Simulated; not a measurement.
Bond-angle distributions (per cent of the angles at each element, bins of 10°) of a relaxed model of amorphous B$_{60}$O$_{90}$ at 1.71 g/cm³. These are PBE-D3(BJ), scalar-relativistic without spin-orbit coupling (plane waves to 420 eV, PAW) values and carry that method's errors.

Preparation: random packing, a CHGNet melt and quench, and a DFT relaxation. O atoms were pushed apart under 1.9 Å during the dynamics, to hinder bonds among them. The hot cell started wider than the set density and was brought back towards it in steps. It is the lowest in DFT energy of 4 quenches. It is a model cell: composition and starting density were chosen by hand, and all elements were melted together. The geometry includes D3(BJ) dispersion. Its density started from a set value of 1.85 and ended at 1.71 g/cm³. Cooling (nominally 170 K/ps over its main leg) ran many orders faster than in experiment, which tends to leave more defects and strain. A cell of this size samples the disorder only roughly. Volume and shape were free in the relaxation.

Cut-offs for bonds: B-B 1.97 Å, B-O 1.62 Å, O-O 1.58 Å. Two cations that share two anions don't count as bonded, nor two that share one unless they lie closer than B-B 1.80 Å.

| angle (°) | at B | at O |
|---|---|---|
| 50-60 | 0 | 0 |
| 60-70 | 0 | 0 |
| 70-80 | 0 | 0 |
| 80-90 | 0 | 0 |
| 90-100 | 0 | 0 |
| 100-110 | 0 | 0 |
| 110-120 | 48 | 17 |
| 120-130 | 52 | 28 |
| 130-140 | 0 | 36 |
| 140-150 | 0 | 16 |
| 150-160 | 0 | 4 |
| 160-170 | 0 | 0 |
| 170-180 | 0 | 0 |

They go with these counts of neighbours within the cut-offs, cation contacts included: B mean 3.0, most often 3; O mean 2.0, most often 2.
